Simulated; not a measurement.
Bi: element substitutions

The reference is Bi in the A7 type structure (space group R-3m, No. 166; a = 4.472 Å, c = 11.279 Å (hexagonal axes)).

Each row replaces one element on all its sites; cell and atoms are relaxed.

Level of theory: Kohn–Sham DFT with the PBEsol-D3(BJ) functional, run with PAW and 420 eV plane waves, spin-orbit coupling left out.

```json
[
 {"case": "base", "shortest interatomic distance": "5.787 bohr", "density": "10.66 g/cm³"},
 {"case": "Bi → Te", "shortest interatomic distance": "5.873 bohr", "density": "7.10 g/cm³"},
 {"case": "Bi → Sb", "shortest interatomic distance": "5.500 bohr", "density": "[?]"},
 {"case": "Bi → P", "shortest interatomic distance": "4.396 bohr", "density": "[?]"}
]
```

What belongs in the blanks?


- Bi → Sb, density: 7.17 g/cm³
- Bi → P, density: 3.72 g/cm³

No phonon test of stability was made. For Te and P in this form, whether it has been made was not checked. Te changed shape or symmetry markedly on relaxing and may have left the parent's structure type. This is not the structure that Te has at room temperature and ambient pressure. This is not the structure that P has at room temperature and ambient pressure.
